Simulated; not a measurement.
Output of an unnamed-code run (abridged):

```
WARN the atoms were moved onto the symmetric positions of the space group found under crystal.symmetry.tolerance 1.0e-5 (fractional …
WARN dft: RAYON_NUM_THREADS=1 ignored (pool sized by the plan → 1); use --threads N
Pseudopotentials: kind: paw
Pseudopotential: Re, paw, valence charge 15
Crystal: 2 atoms, lattice volume = 28.984 Å³
Basis set: ecut = 420 eV, 573 PW (Γ), exchange–correlation on 40×40×60 points (8 copies of the dense FFT grid, shifted against one another)
Bands: 19, of which v1, the nominal top of the filled ones, is band 15 counted from 1 (14 counted from 0)
Symmetry: 12 space group operations
Space group: P-3m1 (ITA 164), of the structure as read, at distance tolerance 3.1e-5 Å
k-points: 168 of 1568
Initial density: superposition of atomic densities (neutral atoms: chi_scale 0, normalization atom), corrected by the library's trained network
Initial wavefunctions: pseudopotential atomic-orbital guess
Eigensolver: davidson
Functional: x = pbe(κ = 0.804, μ = 0.2195149727645171), c = pbe(β = 0.06672455060314922)
SCF iter   1: F=—  HF=-21736.117431 eV  |F-HF|=—  |Δ(HF+E_count)|=         —  Δρ=8.56e-3  dr2=8.82e-3  ethr=1.77e-3  ⟨swp⟩=5.3  Hψ=14260  notcnv=0
all-band conjugate gradients solve this SCF's bands
preconditioner: auto → none
SCF iter   2: F=—  HF=-21736.119429 eV  |F-HF|=—  |Δ(HF+E_count)|=   2.00e-3  Δρ=5.08e-3  dr2=3.34e-3  ethr=2.94e-5  ⟨swp⟩=1.3  Hψ=4735  notcnv=0
SCF iter   3: F=—  HF=-21736.120264 eV  |F-HF|=—  |Δ(HF+E_count)|=   8.35e-4  Δρ=2.94e-4  dr2=2.15e-5  ethr=1.11e-5  ⟨swp⟩=2.0  Hψ=4324  notcnv=0
SCF iter   4: F=—  HF=-21736.120256 eV  |F-HF|=—  |Δ(HF+E_count)|=   7.26e-6  Δρ=1.75e-4  dr2=3.28e-5  ethr=7.18e-8  ⟨swp⟩=2.0  Hψ=5397  notcnv=0
SCF iter   5: F=—  HF=-21736.120248 eV  |F-HF|=—  |Δ(HF+E_count)|=   8.10e-6  Δρ=3.73e-5  dr2=7.54e-7  ethr=7.18e-8  ⟨swp⟩=2.0  Hψ=4594  notcnv=0
SCF iter   6: F=-21736.120248 eV  HF=-21736.120248 eV  |F-HF|=4.22e-10  |Δ(HF+E_count)|=   1.93e-7  Δρ=6.81e-6  dr2=5.84e-9  ethr=3.33e-10  ⟨swp⟩=5.9  Hψ=13827  notcnv=0
SCF 1 converged in 6 iterations: F = -21736.120248 eV  dr2 = 5.84e-9
SCF converged after 6 iterations
Free energy (F): -21736.120248 eV
Harris-Foulkes:  -21736.120248 eV  (|F-HF|=4.22e-10)
Internal energy: -21736.114116 eV  (E = F + TS)
E sigma→0 (E₀):  -21736.117182 eV
Entropy (-TS):   -0.006132 eV (-3.066 meV/atom)
Fermi energy:    24.378579 eV
--- Per-component energies (eV) ---
  E_band       = -130.919324
  E_kinetic    = 1085.328346
  E_local      = -1492.782702  (includes V_loc(G=0)·N_el)
  E_nonlocal   = 96.637868
  E_hartree    = 538.369458
  E_xc         = -809.164961
  E_vxc        = -609.727951  (∫ρ·V_xc dr)
  E_paw        = -17318.070815  (= ΣΔE_a)
  E_vpaw       = -287.114757  (= ΣTr[D̂ρ^β])
  E_aug_tail   = -0.000147  (compensation charges beyond the density's cutoff)
  E_ewald      = -3836.431162
  E_smearing   = -0.006132  (= −TS)
  E_closure    = 0.000000  (closes the sum)
  Σ components = -21736.120248   (vs F -21736.120248, Δ=0.00e0)
--- Forces (eV/Å), atoms counted from 1 ---
  atom   1  Re     0.00000000     0.00000000    -0.26421534
  atom   2  Re     0.00000000    -0.00000000     0.26421534
  max |Σ_I F_I| component: 9.25e-18 eV/Å
--- Stress (GPa, compression-positive) ---
       12.389606       0.000000       0.000000
        0.000000      12.389606       0.000000
        0.000000       0.000000      13.389329
  P = ⅓ Tr σ = 12.7228 GPa (127.228 kbar)
  The stress holds the Pulay correction. Without it, at fixed plane waves, as pw.x and ABINIT print it: P = 12.5459 GPa
--- Band table (eV; the first three rows and the last of 168) ---
  k-point 0: bands = ["-55.3530", "-55.2187", "-17.9219", "-16.8046", "-16.8046", "-16.6178", "-16.6178", "-16.5963", "14.4584", "17.6727", "22.7881", "22.7885", "22.7885", "23.6261", "23.6261", "24.6386", "24.6386", "25.0831", "27.8699"]
  k-point 1: bands = ["-55.3481", "-55.2236", "-17.8755", "-16.7978", "-16.7978", "-16.6496", "-16.6246", "-16.6246", "14.6495", "17.6859", "22.6691", "22.6987", "22.6987", "23.5142", "23.5142", "24.5593", "24.8965", "24.8965", "27.8922"]
  k-point 2: bands = ["-55.3343", "-55.2376", "-17.7425", "-16.7992", "-16.7786", "-16.7786", "-16.6442", "-16.6442", "15.1932", "17.6683", "22.3540", "22.5667", "22.5667", "23.2337", "23.2337", "23.4605", "25.5216", "25.5216", "27.8604"]
  k-point 167: bands = ["-55.1974", "-55.1953", "-17.6709", "-17.6680", "-17.3845", "-17.3194", "-16.8394", "-16.8328", "19.5978", "19.6403", "20.5958", "20.8954", "22.1903", "22.2360", "24.3166", "24.7169", "27.9012", "27.9268", "33.6613"]
```

The structure:

```xyz
2
Lattice="1.3731 -2.3783 0.0000 1.3731 2.3783 0.0000 0.0000 0.0000 4.4377" Properties=species:S:1:pos:R:3 pbc="T T T"
Re     1.3731     0.7928     1.1594
Re     1.3731    -0.7928     3.3283
```

### Question
Write an input that gives this output.

### Answer
Other spellings and defaults could give the same log, and not every line can be read from it. The input that was run (DFT, PBE, plane waves, default PAW files):

Unnamed-code input:
```yaml
crystal:
  lattice:
    - [1.37310000, -2.37827900, 0.00000000]
    - [1.37310000, 2.37827900, 0.00000000]
    - [0.00000000, 0.00000000, 4.43770000]
  atoms:
    - { symbol: Re, position_ang: [1.37310000, 0.79276125, 1.15942457] }
    - { symbol: Re, position_ang: [1.37310000, -0.79276125, 3.32827500] }
basis:
  ecutwfc: 420.0
kpoints:
  mp_grid: { grid: [14, 14, 8] }
hamiltonian:
  xc: pbe
  pseudopotentials: { kind: paw }
scf:
  occupations: { method: gaussian, width: 0.1 }
output:
  forces: true
  eigenvalues: true
  stress: true
```

The starting cell has typed, rounded lattice constants, without a prior relaxation at this level. Its lattice was rescaled by up to half a per cent. One atom was moved a little off its site on purpose. Spin-orbit coupling is off. Spin polarisation is off. With a pressure of about 13 GPa the cell is away from its equilibrium volume at this level. The unnamed code's pressure includes its estimate of the finite-basis (Pulay) stress.

The unnamed code is a program for electronic structure.
